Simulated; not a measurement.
Start from GaP in the zinc blende structure (space group F-43m, No. 216; a = 5.506 Å). Axes: x, y, z lie along the cube axes.

The values are results of PBE (PAW; 420 eV plane waves; no spin-orbit coupling), not measurements.

Strains are applied to the cell and any free atomic positions relax; under biaxial strain the out-of-plane vector relaxes too.

One change was made to it. Results:

```csv
quantity,base,after
energy relative to the base (free energy F),0 meV/atom,+0.4 meV/atom
"valence-band top at Γ (three highest levels, from the VBM)","0.00, 0.00, 0.00 eV","0.00, -0.04, -0.04 eV"
band gap,1.58 eV,1.48 eV
```

Task: Which of these changes matches the shifts?
A. biaxial strain +2.50 %, plane normal [111], relaxed out of plane
B. biaxial strain +1.67 %, plane normal [111], relaxed out of plane
C. biaxial strain −1.67 %, plane normal [111], relaxed out of plane
D. biaxial strain −0.83 %, plane normal [111], relaxed out of plane
E. biaxial strain +0.42 %, plane normal [111], relaxed out of plane

Result: E, biaxial strain +0.42 %, plane normal [111], relaxed out of plane. For comparison, the energy relative to the base in the other runs: biaxial strain −0.83 %, plane normal [111], relaxed out of plane gives +1.7 meV/atom; biaxial strain +2.50 %, plane normal [111], relaxed out of plane gives +14 meV/atom; biaxial strain +1.67 %, plane normal [111], relaxed out of plane gives +6.4 meV/atom; biaxial strain −1.67 %, plane normal [111], relaxed out of plane gives +6.9 meV/atom.

Whether these cells are dynamically stable was not tested.
